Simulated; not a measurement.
```
CELL_PARAMETERS angstrom
      4.74343     0.00000     0.00000
      0.00000     4.74343     0.00000
      0.00000     0.00000    39.23051
ATOMIC_POSITIONS crystal
  Cd 0.00000 0.00000 0.00005
  Te 0.50000 0.00000 0.04149
  Cd 0.50000 0.50000 0.08296
  Te 0.00000 0.50000 0.12439
  Cd 0.00000 0.00000 0.16583
  Te 0.50000 0.00000 0.20726
  Cd 0.50000 0.50000 0.24869
  Te 0.00000 0.50000 0.29014
  Cd 0.00000 0.00000 0.33156
  Te 0.50000 0.00000 0.37303
  Cd 0.50000 0.50000 0.41447
  Te 0.00000 0.50000 0.45589
  Hg 0.00000 0.00000 0.49782
  Te 0.50000 0.00000 0.53971
  Hg 0.50000 0.50000 0.58154
  Te 0.00000 0.50000 0.62349
  Hg 0.00000 0.00000 0.66535
  Te 0.50000 0.00000 0.70726
  Hg 0.50000 0.50000 0.74917
  Te 0.00000 0.50000 0.79104
  Hg 0.00000 0.00000 0.83298
  Te 0.50000 0.00000 0.87481
  Hg 0.50000 0.50000 0.91670
  Te 0.00000 0.50000 0.95863
```

Values marked by level come from PBE (plane waves to 420 eV, PAW); r2SCAN (plane waves to 500 eV, PAW). Geometries and values that name no level are of the first. No spin–orbit coupling; with elements this heavy it can move edges by tenths of an eV. Its k-point mesh 7×7×1, Fermi–Dirac width 0.01 eV.

Question: This cell holds two materials in layers. Name them, and give its gap.

Answer: A (001) superlattice of 6 double layers of CdTe and 6 of HgTe (both in the zinc blende type), in-plane lattice that of InSb strained by +1 %; the cell holds Cd6Te12Hg6.
| Property | Result |
|---|---|
| strain of bulk CdTe held on this lattice, in plane and along the normal | +1.37 %, then -1.77 % |
| PBE gap of the superlattice over the mesh and listed points off it | under 0.05 eV |
| r2SCAN gap of the superlattice over the mesh and listed points off it | 0.06 eV |
